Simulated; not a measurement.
Structure of liquid or glassy (it is in mid-quench) B₃₂N₃₂H₄ (periodic cell): The frame is taken from the quench, at a set temperature of 2755 K (mean kinetic temperature of the ramp that ends there 3414 K), run with the CHGNet potential and a short-range wall. N atoms were pushed apart under 1.9 Å during the dynamics, to hinder bonds among them. The volume is set by the preparation, not predicted. It is a model cell: composition and starting density were chosen by hand, and all elements were melted together. Formal charges leave 4 electrons over. Levels lie close to the Fermi energy in this frame, and no moments were tried. The stretch lasted under a few ps.

```yaml
crystal:
  lattice:
    - [8.79084, 0.00000, 0.00000]
    - [0.00000, 8.79084, 0.00000]
    - [0.00000, 0.00000, 8.79084]
  atoms:
    - { symbol: B, position: [0.73385, 0.76390, 0.59640] }
    - { symbol: B, position: [0.48662, 0.84765, 0.73135] }
    - { symbol: B, position: [0.08718, 0.98862, 0.97601] }
    - { symbol: B, position: [0.52140, 0.28839, 0.53444] }
    - { symbol: B, position: [0.32139, 0.69631, 0.66139] }
    - { symbol: B, position: [0.45352, 0.10748, 0.77508] }
    - { symbol: B, position: [0.57962, 0.17849, 0.27018] }
    - { symbol: B, position: [0.37779, 0.38151, 0.30542] }
    - { symbol: B, position: [0.33477, 0.05953, 0.15956] }
    - { symbol: B, position: [0.89155, 0.19386, 0.89494] }
    - { symbol: B, position: [0.77573, 0.71857, 0.13974] }
    - { symbol: B, position: [0.99389, 0.22773, 0.66464] }
    - { symbol: B, position: [0.44793, 0.38504, 0.77971] }
    - { symbol: B, position: [0.87017, 0.94210, 0.28159] }
    - { symbol: B, position: [0.16298, 0.89831, 0.31929] }
    - { symbol: B, position: [0.23036, 0.84260, 0.99180] }
    - { symbol: B, position: [0.32543, 0.16416, 0.96979] }
    - { symbol: B, position: [0.37870, 0.99003, 0.48297] }
    - { symbol: B, position: [0.67810, 0.07287, 0.77986] }
    - { symbol: B, position: [0.08020, 0.07183, 0.45190] }
    - { symbol: B, position: [0.31910, 0.40577, 0.05423] }
    - { symbol: B, position: [0.86534, 0.60304, 0.38366] }
    - { symbol: B, position: [0.71131, 0.66115, 0.87826] }
    - { symbol: B, position: [0.63163, 0.90663, 0.14692] }
    - { symbol: B, position: [0.63473, 0.06224, 0.48479] }
    - { symbol: B, position: [0.15344, 0.61488, 0.43870] }
    - { symbol: B, position: [0.84380, 0.07711, 0.47497] }
    - { symbol: B, position: [0.28732, 0.64605, 0.18994] }
    - { symbol: B, position: [0.40642, 0.67324, 0.93500] }
    - { symbol: B, position: [0.93615, 0.75761, 0.88865] }
    - { symbol: B, position: [0.82686, 0.52879, 0.04475] }
    - { symbol: B, position: [0.10585, 0.48482, 0.60999] }
    - { symbol: N, position: [0.09724, 0.81305, 0.88991] }
    - { symbol: N, position: [0.77078, 0.72981, 0.45023] }
    - { symbol: N, position: [0.37473, 0.72253, 0.78469] }
    - { symbol: N, position: [0.20398, 0.72949, 0.30804] }
    - { symbol: N, position: [0.86716, 0.59893, 0.87508] }
    - { symbol: N, position: [0.01823, 0.96471, 0.34829] }
    - { symbol: N, position: [0.02849, 0.12749, 0.99917] }
    - { symbol: N, position: [0.74944, 0.12873, 0.90582] }
    - { symbol: N, position: [0.64245, 0.70047, 0.99513] }
    - { symbol: N, position: [0.77951, 0.85649, 0.18225] }
    - { symbol: N, position: [0.31103, 0.49000, 0.21257] }
    - { symbol: N, position: [0.00560, 0.53098, 0.46069] }
    - { symbol: N, position: [0.31216, 0.71439, 0.05376] }
    - { symbol: N, position: [0.39562, 0.49343, 0.90900] }
    - { symbol: N, position: [0.19080, 0.61146, 0.59791] }
    - { symbol: N, position: [0.53114, 0.32893, 0.33955] }
    - { symbol: N, position: [0.83146, 0.58991, 0.19861] }
    - { symbol: N, position: [0.30384, 0.02755, 0.35461] }
    - { symbol: N, position: [0.65950, 0.76605, 0.74078] }
    - { symbol: N, position: [0.72128, 0.07502, 0.34168] }
    - { symbol: N, position: [0.50219, 0.04939, 0.15251] }
    - { symbol: N, position: [0.09395, 0.35748, 0.67111] }
    - { symbol: N, position: [0.54340, 0.98129, 0.78047] }
    - { symbol: N, position: [0.23739, 0.98612, 0.06795] }
    - { symbol: N, position: [0.54990, 0.39380, 0.64317] }
    - { symbol: N, position: [0.72708, 0.03838, 0.59094] }
    - { symbol: N, position: [0.83608, 0.34024, 0.00286] }
    - { symbol: N, position: [0.38527, 0.84901, 0.59393] }
    - { symbol: N, position: [0.35236, 0.24063, 0.11543] }
    - { symbol: N, position: [0.44493, 0.23539, 0.86025] }
    - { symbol: N, position: [0.97404, 0.11837, 0.55068] }
    - { symbol: N, position: [0.48321, 0.14582, 0.56655] }
    - { symbol: H, position: [0.77510, 0.36892, 0.93178] }
    - { symbol: H, position: [0.57265, 0.50454, 0.61603] }
    - { symbol: H, position: [0.07461, 0.24822, 0.93291] }
    - { symbol: H, position: [0.68227, 0.21642, 0.99282] }
```

Method: PBE, scalar-relativistic without spin-orbit coupling (plane waves to 420 eV, PAW). Sampling: one k-point at (1/4, 1/4, 1/4); Fermi-Dirac width 0.1 eV; no spin polarisation. One k-point is coarse where levels lie close to the Fermi energy, as here: forces can move by some tenths of an eV/Å on a denser mesh.

Question: What static pressure (without the ions' kinetic part) does the frame have on this sampling and cutoff?

Answer: 5.08 GPa

Question: Give the DFT forces beside those of the CHGNet potential, and the mean absolute difference of the components.

Answer: 
```tsv
atom	Fx	Fy	Fz	Fx CHGNet	Fy CHGNet	Fz CHGNet
B1	-1.17	-1.16	0.37	-0.63	-0.58	0.38
B2	1.07	-3.77	-2.47	0.49	-3.74	-2.08
B3	0.79	-0.25	0.13	1.66	-1.59	-0.28
B4	-0.21	2.16	-4.63	0.27	2.73	-4.00
B5	-6.64	-0.35	-12.07	-4.96	-0.12	-10.11
B6	0.59	-0.10	-3.33	0.46	0.22	-3.01
B7	0.80	-1.13	-1.86	-0.22	-1.55	-1.32
B8	2.19	-0.42	-1.82	1.90	-0.24	-0.99
B9	3.34	3.36	5.42	3.41	2.45	4.11
B10	3.63	2.19	1.23	1.85	1.83	3.84
B11	-3.59	-5.74	-4.21	-3.33	-4.16	-3.77
B12	1.12	3.92	4.59	1.71	3.17	1.77
B13	0.47	0.67	4.17	0.25	0.70	3.01
B14	-1.51	1.30	2.19	-1.36	1.09	1.41
B15	3.45	-2.86	0.35	3.63	-1.44	0.63
B16	0.22	-3.70	0.91	-0.32	-1.46	0.12
B17	2.81	3.24	-0.42	2.34	3.89	0.71
B18	2.18	-2.39	5.40	1.74	-1.79	4.26
B19	1.41	-3.60	-2.28	-0.05	-2.75	-3.41
B20	2.46	-1.05	-2.08	0.88	-0.57	-1.18
B21	3.57	0.22	0.94	2.72	0.16	-0.35
B22	1.43	0.40	0.47	0.81	0.55	0.28
B23	2.91	2.44	-10.10	3.77	0.07	-9.93
B24	-3.40	2.62	-1.29	-4.24	2.57	-1.09
B25	-6.38	1.38	-1.92	-5.50	1.00	-2.65
B26	-3.27	2.31	-1.10	-1.64	1.80	-1.36
B27	-4.47	-0.57	2.93	-3.98	-0.32	2.13
B28	-1.93	2.05	3.44	-1.23	0.91	2.38
B29	0.09	-6.03	-1.69	0.90	-5.10	-0.96
B30	3.04	-2.59	-0.36	2.53	-2.15	-0.71
B31	3.55	-4.74	-0.42	2.96	-4.54	-0.83
B32	-3.70	2.68	-3.21	-2.81	1.65	-2.24
N33	-3.02	3.91	2.35	-2.93	3.42	2.13
N34	1.40	-1.84	1.01	0.89	-1.45	0.80
N35	6.66	3.16	13.76	5.19	2.13	11.08
N36	-0.70	-0.06	1.41	-1.09	0.19	1.70
N37	1.08	2.42	2.37	0.07	2.44	2.59
N38	-0.73	-0.81	-3.68	0.03	-1.02	-2.07
N39	-2.77	4.45	-4.21	-2.15	5.34	-4.85
N40	-3.82	-0.52	-0.17	-2.57	0.64	1.10
N41	-4.64	2.63	11.32	-4.64	2.51	11.38
N42	-0.17	8.06	0.77	-0.13	7.40	1.18
N43	0.20	-1.72	-1.85	0.15	-1.48	-1.03
N44	-1.28	1.33	-2.99	-1.24	1.17	-2.83
N45	0.44	2.44	-0.92	-0.23	2.26	-0.24
N46	-0.59	-2.67	1.90	-0.68	-2.14	1.83
N47	6.62	4.25	0.10	4.68	3.50	-0.03
N48	-0.88	-2.75	1.62	-0.62	-2.25	1.23
N49	1.65	-2.03	1.57	1.69	-2.60	1.19
N50	-6.01	-0.68	-3.21	-4.21	-1.72	-2.41
N51	1.70	-3.34	-3.52	1.61	-2.30	-3.01
N52	1.12	1.97	-1.18	0.21	2.61	-1.46
N53	6.45	-2.58	2.34	8.32	-3.04	2.30
N54	-1.89	-9.41	3.20	-2.13	-7.41	2.95
N55	-1.56	3.40	4.73	-0.36	3.08	4.00
N56	-2.67	-3.12	-4.78	-2.33	-3.08	-3.67
N57	-1.40	3.12	2.75	-0.99	2.68	2.38
N58	5.93	-1.56	7.63	5.69	-1.28	7.68
N59	6.14	1.41	8.56	6.84	0.29	8.65
N60	0.42	3.70	-5.29	-0.41	3.22	-4.83
N61	-3.91	1.15	-2.28	-3.74	2.19	-2.16
N62	-3.01	0.17	-1.35	-2.39	-0.25	-0.38
N63	2.46	3.08	0.79	1.69	1.90	0.32
N64	-2.35	-5.57	-1.26	-2.31	-6.29	-1.03
H65	-7.54	2.89	-8.90	-7.66	3.37	-9.02
H66	0.30	0.01	-0.26	0.17	-0.18	-0.11
H67	-0.13	-2.96	1.81	-0.40	-3.73	2.17
H68	1.65	-2.42	-1.43	2.01	-2.79	-2.31
```
(forces in eV/Å)
Mean absolute difference 0.641 eV/Å against an r.m.s. DFT component of 3.52 eV/Å.
